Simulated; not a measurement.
**HfO2 (Pca2₁, No. 29, 12 atoms in the cell; start mp-685097; a measured phase of this formula has another space group): properties by level of theory**

| level (code) | cohesive energy (eV/atom) | band gap (eV) |
|---|---|---|
| PBEsol | … | 4.34 |
| PBE-D3(BJ) | 7.88 | 4.40 |
| r²SCAN | 7.80 | … |

Task: What belongs in the gaps?

Result: 
- PBEsol, cohesive energy (eV/atom): 8.16
- r²SCAN, band gap (eV): 4.94

Computed values are for a static lattice. Spin–orbit coupling is included only where a level's name says +SOC; with heavier elements it mostly lowers gaps and can invert bands.  Each level is taken at its own relaxed cell. Cutoffs differ between the levels. The program's density-functional and Hartree–Fock values are scalar-relativistic unless marked +SOC, with PAW data made under PBE.

Caveats: the relaxation could not lower the start's symmetry, so the cell can be a saddle point above a distorted one (PBEsol, PBE-D3(BJ), r²SCAN). The program's density-functional and Hartree–Fock values are scalar-relativistic unless marked +SOC, with PAW data made under PBE.

Unless a cell is named, each level is at its own relaxed cell (PBEsol 11.02, PBE-D3(BJ) 11.22, r²SCAN 11.13 Å³/atom).

Free atoms are spin-polarised, in the lowest state found; at levels without +SOC their spin–orbit coupling is left out.

Static lattice: no zero-point or thermal effects.

A start named mp-… is a Materials Project structure, which need not be a measured phase.
